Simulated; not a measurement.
Step 1 of the relaxation of O interstitial in TiSi2 (Cmcm), charge 0: positions (Å) and forces (eV/Å). All values below come from PBE, PAW (plane waves to 420 eV). 3×3×4 shifted k-points, no spin polarisation. The relaxation began from host sites. No random moves were made, so the site's symmetry is held. Other starts of this defect can end lower.

```
145
Lattice="14.1856 0.0000 0.0000 0.0000 13.5625 0.0000 0.0000 0.0000 10.7399" Properties=species:S:1:pos:R:3:forces:R:3 pbc="T T T"
Ti     0.0000     1.3991     2.6850    0.0000   -0.0182   -0.0076
Ti     0.0000    12.1634     0.8950    0.0000    1.6062    0.0000
Ti     1.7732     5.3821     0.8950   -0.0141   -0.1160    0.0000
Ti     1.7732     8.1804     2.6850    0.8609   -0.4868    0.7538
Si     0.0000     3.3868     0.8950    0.0000   -0.0204    0.0000
Si     0.0000     5.9785     2.6850    0.0000   -0.0236   -0.0455
Si     0.0000     7.5840     0.8950    0.0000   -1.0713    0.0000
Si     0.0000    10.1757     2.6850    0.0000    0.5632    1.5640
Si     1.7732     0.8028     0.8950    0.0125   -0.0499    0.0000
Si     1.7732     3.3945     2.6850   -0.0117    0.0089   -0.0087
Si     1.7732    10.1681     0.8950    1.5606    0.5272    0.0000
Si     1.7732    12.7598     2.6850    0.0066    0.0300    0.0308
Ti     0.0000     1.3991     6.2649    0.0000   -0.1234    0.0000
Ti     0.0000    12.1634     4.4749    0.0000    0.2055    0.1947
Ti     1.7732     5.3821     4.4749   -0.0079   -0.0149    0.0153
Ti     1.7732     8.1804     6.2649   -0.0551    0.0405    0.0000
Si     0.0000     3.3868     4.4749    0.0000    0.0115   -0.0026
Si     0.0000     5.9785     6.2649    0.0000    0.0110    0.0000
Si     0.0000     7.5840     4.4749    0.0000    0.0428   -0.0058
Si     0.0000    10.1757     6.2649    0.0000   -0.0150    0.0000
Si     1.7732     0.8028     4.4749    0.0085   -0.0016   -0.0010
Si     1.7732     3.3945     6.2649   -0.0139    0.0234    0.0000
Si     1.7732    10.1681     4.4749    0.0231    0.0009    0.0192
Si     1.7732    12.7598     6.2649   -0.0042   -0.0205    0.0000
Ti     0.0000     1.3991     9.8449    0.0000   -0.0182    0.0076
Ti     0.0000    12.1634     8.0549    0.0000    0.2055   -0.1947
Ti     1.7732     5.3821     8.0549   -0.0079   -0.0149   -0.0153
Ti     1.7732     8.1804     9.8449    0.8609   -0.4868   -0.7538
Si     0.0000     3.3868     8.0549    0.0000    0.0115    0.0026
Si     0.0000     5.9785     9.8449    0.0000   -0.0236    0.0455
Si     0.0000     7.5840     8.0549    0.0000    0.0428    0.0058
Si     0.0000    10.1757     9.8449    0.0000    0.5632   -1.5640
Si     1.7732     0.8028     8.0549    0.0085   -0.0016    0.0010
Si     1.7732     3.3945     9.8449   -0.0117    0.0089    0.0087
Si     1.7732    10.1681     8.0549    0.0231    0.0009   -0.0192
Si     1.7732    12.7598     9.8449    0.0066    0.0300   -0.0308
Ti     3.5464     1.3991     2.6850    0.0120    0.0300    0.0149
Ti     3.5464    12.1634     0.8950    0.2439    0.1828    0.0000
Ti     5.3196     5.3821     0.8950    0.0396   -0.0037    0.0000
Ti     5.3196     8.1804     2.6850   -0.0089    0.0219   -0.0318
Si     3.5464     3.3868     0.8950   -0.0124    0.0061    0.0000
Si     3.5464     5.9785     2.6850    0.0183    0.0153   -0.0442
Si     3.5464     7.5840     0.8950   -0.0371    0.0291    0.0000
Si     3.5464    10.1757     2.6850    0.0131   -0.0072    0.0046
Si     5.3196     0.8028     0.8950   -0.0372   -0.0579    0.0000
Si     5.3196     3.3945     2.6850    0.0048    0.0123   -0.0051
Si     5.3196    10.1681     0.8950   -0.0327   -0.0161    0.0000
Si     5.3196    12.7598     2.6850    0.0088   -0.0117   -0.0195
Ti     3.5464     1.3991     6.2649    0.0212   -0.0229    0.0000
Ti     3.5464    12.1634     4.4749    0.0023    0.0384    0.0031
Ti     5.3196     5.3821     4.4749   -0.0032    0.0024    0.0111
Ti     5.3196     8.1804     6.2649    0.0500   -0.0030    0.0000
Si     3.5464     3.3868     4.4749   -0.0005    0.0027   -0.0073
Si     3.5464     5.9785     6.2649   -0.0063   -0.0004    0.0000
Si     3.5464     7.5840     4.4749   -0.0854    0.0094   -0.0952
Si     3.5464    10.1757     6.2649   -0.0406    0.0102    0.0000
Si     5.3196     0.8028     4.4749   -0.0144   -0.0031    0.0093
Si     5.3196     3.3945     6.2649   -0.0063    0.0009    0.0000
Si     5.3196    10.1681     4.4749   -0.0276   -0.0084   -0.0202
Si     5.3196    12.7598     6.2649    0.0045    0.0058    0.0000
Ti     3.5464     1.3991     9.8449    0.0120    0.0300   -0.0149
Ti     3.5464    12.1634     8.0549    0.0023    0.0384   -0.0031
Ti     5.3196     5.3821     8.0549   -0.0032    0.0024   -0.0111
Ti     5.3196     8.1804     9.8449   -0.0089    0.0219    0.0318
Si     3.5464     3.3868     8.0549   -0.0005    0.0027    0.0073
Si     3.5464     5.9785     9.8449    0.0183    0.0153    0.0442
Si     3.5464     7.5840     8.0549   -0.0854    0.0094    0.0952
Si     3.5464    10.1757     9.8449    0.0131   -0.0072   -0.0046
Si     5.3196     0.8028     8.0549   -0.0144   -0.0031   -0.0093
Si     5.3196     3.3945     9.8449    0.0048    0.0123    0.0051
Si     5.3196    10.1681     8.0549   -0.0276   -0.0084    0.0202
Si     5.3196    12.7598     9.8449    0.0088   -0.0117    0.0195
Ti     7.0928     1.3991     2.6850    0.0000    0.0127    0.0029
Ti     7.0928    12.1634     0.8950    0.0000    0.0198    0.0000
Ti     8.8660     5.3821     0.8950   -0.0396   -0.0037    0.0000
Ti     8.8660     8.1804     2.6850    0.0089    0.0219   -0.0318
Si     7.0928     3.3868     0.8950    0.0000   -0.0025    0.0000
Si     7.0928     5.9785     2.6850    0.0000    0.0001    0.0002
Si     7.0928     7.5840     0.8950    0.0000   -0.0152    0.0000
Si     7.0928    10.1757     2.6850    0.0000   -0.0056    0.0014
Si     8.8660     0.8028     0.8950    0.0372   -0.0579    0.0000
Si     8.8660     3.3945     2.6850   -0.0048    0.0123   -0.0051
Si     8.8660    10.1681     0.8950    0.0327   -0.0161    0.0000
Si     8.8660    12.7598     2.6850   -0.0088   -0.0117   -0.0195
Ti     7.0928     1.3991     6.2649    0.0000    0.0075    0.0000
Ti     7.0928    12.1634     4.4749    0.0000    0.0215    0.0008
Ti     8.8660     5.3821     4.4749    0.0032    0.0024    0.0111
Ti     8.8660     8.1804     6.2649   -0.0500   -0.0030    0.0000
Si     7.0928     3.3868     4.4749    0.0000   -0.0056   -0.0107
Si     7.0928     5.9785     6.2649    0.0000    0.0031    0.0000
Si     7.0928     7.5840     4.4749    0.0000   -0.0088    0.0118
Si     7.0928    10.1757     6.2649    0.0000   -0.0253    0.0000
Si     8.8660     0.8028     4.4749    0.0144   -0.0031    0.0093
Si     8.8660     3.3945     6.2649    0.0063    0.0009    0.0000
Si     8.8660    10.1681     4.4749    0.0276   -0.0084   -0.0202
Si     8.8660    12.7598     6.2649   -0.0045    0.0058    0.0000
Ti     7.0928     1.3991     9.8449    0.0000    0.0127   -0.0029
Ti     7.0928    12.1634     8.0549    0.0000    0.0215   -0.0008
Ti     8.8660     5.3821     8.0549    0.0032    0.0024   -0.0111
Ti     8.8660     8.1804     9.8449    0.0089    0.0219    0.0318
Si     7.0928     3.3868     8.0549    0.0000   -0.0056    0.0107
Si     7.0928     5.9785     9.8449    0.0000    0.0001   -0.0002
Si     7.0928     7.5840     8.0549    0.0000   -0.0088   -0.0118
Si     7.0928    10.1757     9.8449    0.0000   -0.0056   -0.0014
Si     8.8660     0.8028     8.0549    0.0144   -0.0031   -0.0093
Si     8.8660     3.3945     9.8449   -0.0048    0.0123    0.0051
Si     8.8660    10.1681     8.0549    0.0276   -0.0084    0.0202
Si     8.8660    12.7598     9.8449   -0.0088   -0.0117    0.0195
Ti    10.6392     1.3991     2.6850   -0.0120    0.0300    0.0149
Ti    10.6392    12.1634     0.8950   -0.2439    0.1828    0.0000
Ti    12.4124     5.3821     0.8950    0.0141   -0.1160    0.0000
Ti    12.4124     8.1804     2.6850   -0.8609   -0.4868    0.7538
Si    10.6392     3.3868     0.8950    0.0124    0.0061    0.0000
Si    10.6392     5.9785     2.6850   -0.0183    0.0153   -0.0442
Si    10.6392     7.5840     0.8950    0.0371    0.0291    0.0000
Si    10.6392    10.1757     2.6850   -0.0131   -0.0072    0.0046
Si    12.4124     0.8028     0.8950   -0.0125   -0.0499    0.0000
Si    12.4124     3.3945     2.6850    0.0117    0.0089   -0.0087
Si    12.4124    10.1681     0.8950   -1.5606    0.5272    0.0000
Si    12.4124    12.7598     2.6850   -0.0066    0.0300    0.0308
Ti    10.6392     1.3991     6.2649   -0.0212   -0.0229    0.0000
Ti    10.6392    12.1634     4.4749   -0.0023    0.0384    0.0031
Ti    12.4124     5.3821     4.4749    0.0079   -0.0149    0.0153
Ti    12.4124     8.1804     6.2649    0.0551    0.0405    0.0000
Si    10.6392     3.3868     4.4749    0.0005    0.0027   -0.0073
Si    10.6392     5.9785     6.2649    0.0063   -0.0004    0.0000
Si    10.6392     7.5840     4.4749    0.0854    0.0094   -0.0952
Si    10.6392    10.1757     6.2649    0.0406    0.0102    0.0000
Si    12.4124     0.8028     4.4749   -0.0085   -0.0016   -0.0010
Si    12.4124     3.3945     6.2649    0.0139    0.0234    0.0000
Si    12.4124    10.1681     4.4749   -0.0231    0.0009    0.0192
Si    12.4124    12.7598     6.2649    0.0042   -0.0205    0.0000
Ti    10.6392     1.3991     9.8449   -0.0120    0.0300   -0.0149
Ti    10.6392    12.1634     8.0549   -0.0023    0.0384   -0.0031
Ti    12.4124     5.3821     8.0549    0.0079   -0.0149   -0.0153
Ti    12.4124     8.1804     9.8449   -0.8609   -0.4868   -0.7538
Si    10.6392     3.3868     8.0549    0.0005    0.0027    0.0073
Si    10.6392     5.9785     9.8449   -0.0183    0.0153    0.0442
Si    10.6392     7.5840     8.0549    0.0854    0.0094    0.0952
Si    10.6392    10.1757     9.8449   -0.0131   -0.0072   -0.0046
Si    12.4124     0.8028     8.0549   -0.0085   -0.0016    0.0010
Si    12.4124     3.3945     9.8449    0.0117    0.0089    0.0087
Si    12.4124    10.1681     8.0549   -0.0231    0.0009   -0.0192
Si    12.4124    12.7598     9.8449   -0.0066    0.0300   -0.0308
O      0.0000     9.4816     0.8950    0.0000   -1.5902    0.0000
```

The cell's energy here lies 2.25 eV above the relaxed end, reached after 10 steps.
